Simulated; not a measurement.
Surface: rutile SnO2(110), 1x3 cell, 3 trilayers, lowest trilayer fixed; cell 6.8 x 9.7 Å; about 9 Å thick over the host's atoms, 18 atoms held. Calculation: PBE-D3(BJ) (plane waves to 420 eV, PAW). Sampling: 2x2x1 k points. The slab states were run without spin polarisation. No spin-orbit coupling. A thicker slab, a larger cell or a denser mesh can move such energies by a tenth of an eV or more. Barriers come from a climbing-image nudged elastic band between relaxed ends, or a saddle search from its top (force threshold 0.05 eV/Å), without zero-point or thermal terms. The ends were relaxed from one prepared geometry each.

The reaction: CH4 dissociates at its C-H bond, C on Sn and H on O (to an O site 3.7 Å from the first).

Top of the path, atoms near the reaction:

```csv
atom,x (Å),y (Å),z (Å)
Sn(2),0.048,1.581,9.189
O(3),-4.603,1.624,9.403
O(4),-2.064,1.536,9.028
O(18),-0.269,3.230,10.413
Sn(19),-3.256,3.230,9.189
Sn(20),0.048,4.879,9.189
O(21),-4.603,4.835,9.402
O(22),-2.065,4.924,9.035
O(23),0.135,3.231,7.818
O(24),-3.412,3.231,7.105
C(a0),-2.682,3.220,11.564
H(a1),-1.583,3.231,10.845
H(a2),-3.786,3.275,11.520
H(a3),-2.396,4.103,12.152
H(a4),-2.466,2.289,12.104
```

A partial Hessian moves only the atoms 3, 4, 18, 19, 21, 22, a0, a1; the rest stay at rest, three of methane's four H atoms among them. The soft sliding and turning of the whole molecule at the start is therefore missing, and the zero-point correction and prefactor from these modes are only rough; the prefactor can be far from that of a freely moving molecule.

Q: What modes does it give at the top, and is this a first-order saddle within these atoms?

A: 1014i, 148, 182, 196, 208, 219, 248, 287, 310, 445, 480, 492, 501, 507, 520, 532, 561, 669, 678, 810, 992, 1041, 1237, 1419 cm^-1. One clearly imaginary mode, so it is.

Q: At the start the same atoms give 132, 162, 166, 175, 206, 206, 242, 272, 449, 494, 507, 516, 517, 534, 547, 570, 690, 696, 698, 896, 909, 1162, 1237, 2972 cm^-1. What is the zero-point correction to the barrier, and the harmonic (Vineyard) prefactor?

A: Zero-point correction -0.14 eV, half the sum of the real modes at the top less that at the start, which turns the barrier of 0.54 eV into 0.40 eV. Prefactor about 2e+13 per second, the product of the start's frequencies over that of the top's real ones, within this small set of atoms; it goes with the uncorrected barrier, not with the corrected one.
